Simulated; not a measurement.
**TiB2, response to strain**

The reference is TiB2 (space group P6/mmm, No. 191).

```yaml
crystal:
  lattice:
    - [2.99392, 0.00000, 0.00000]
    - [-1.49696, 2.59281, 0.00000]
    - [0.00000, 0.00000, 3.15953]
  atoms:
    - { symbol: Ti, position: [0.00000, 0.00000, 0.00000] }
    - { symbol: B, position: [0.66667, 0.33333, 0.50000] }
    - { symbol: B, position: [0.33333, 0.66667, 0.50000] }
```

Cartesian axes are those of the cell as printed.

Strains are applied to the cell and any free atomic positions relax; under biaxial strain the out-of-plane vector relaxes too.

The values are results of LDA (plane waves to 420 eV, PAW, no SOC), not measurements.

Notes on the quantities. pressure: mean of the normal stresses, compression positive.

```csv
variant,pressure,shortest interatomic distance
base,0.0 GPa,1.729 Å
"biaxial strain −2.50 %, plane normal [001], relaxed out of plane",13.2 GPa,1.685 Å
"biaxial strain −2.00 %, plane normal [001], relaxed out of plane",10.4 GPa,1.694 Å
"biaxial strain −1.50 %, plane normal [001], relaxed out of plane",7.6 GPa,1.703 Å
"biaxial strain −0.50 %, plane normal [001], relaxed out of plane",2.4 GPa,1.720 Å
"biaxial strain +1.00 %, plane normal [001], relaxed out of plane",-4.6 GPa,1.746 Å
"biaxial strain +1.50 %, plane normal [001], relaxed out of plane",-6.8 GPa,1.754 Å
"biaxial strain +2.00 %, plane normal [001], relaxed out of plane",-8.9 GPa,1.763 Å
"biaxial strain +2.50 %, plane normal [001], relaxed out of plane",[?],1.772 Å
"biaxial strain +3.00 %, plane normal [001], relaxed out of plane",-12.9 GPa,1.780 Å
```

Problem. What belongs in the blank?

Solution. 
- biaxial strain +2.50 %, plane normal [001], relaxed out of plane, pressure: -11.0 GPa

A case with no gap was solved on a k-mesh chosen for an insulator, which is coarse for it. Without a gap, meshes like the base's 13×13×10 leave anisotropic stresses uncertain by several tenths of a GPa, and small strain energies with them. Whether these cells are dynamically stable was not tested. The final runs are not spin-polarised.

The program is a code for electronic structure.
